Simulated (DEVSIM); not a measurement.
Device: Schottky contact on p-type GaP, at 400 K.

Layer 1 from the left is GaP, thickness (μm) 2.10, Na (cm⁻³) 1.6e16, τn (s) 1.1e-7, τp (s) 1.1e-7. Layer 2 from the left is GaP, thickness (μm) 45.0, Na (cm⁻³) 1.1e18, τn (s) 1.1e-7, τp (s) 1.1e-7.

Left contact: Schottky, work function 5.15 eV, emission velocity 4.3e6 cm/s. Right contact: ohmic. Voltage is applied to the left contact. Recombination: SRH at mid-gap, radiative. Mobility is μmin + (μ − μmin)/(1 + (N/Nref)^α).

This is a model device: material constants are rounded textbook-type values typed into the input, and sizes, dopings and lifetimes were drawn at random. Values at 300 K; Nc and Nv go as T^1.5, mobilities as T to minus their exponent, the gap by Varshni's rule with the affinity fixed.

GaP: gap (eV) 2.26, affinity (eV) 3.8, permittivity 11.1, Nc (cm⁻³) 1.8e19, Nv (cm⁻³) 1.9e19, μn (cm²/Vs) 250, μp (cm²/Vs) 150, μn,min 10, μp,min 10, Nref,n 4.4e18, Nref,p 1e18, αn 0.8, αp 0.85, T exponent of μn 1.6, T exponent of μp 1.98, B (cm³/s) 1e-13, Varshni α (eV/K) 0.00058, Varshni β (K) 372.

Simulated with DEVSIM: 1D drift-diffusion, Boltzmann statistics, complete ionisation; no tunnelling, impact ionisation, image-force lowering or self-heating. Metal contacts follow the ideal Schottky-Mott rule: no Fermi-level pinning, no interface dipoles.

**Question.** What does the simulation give for the dark forward voltage at 1 A/cm², the potential step across the device at zero bias, the dark forward voltage at 100 A/cm²?

**Answer.** dark forward voltage at 1 A/cm² 0.322 V; potential step across the device at zero bias 0.754 V; dark forward voltage at 100 A/cm² 0.646 V.
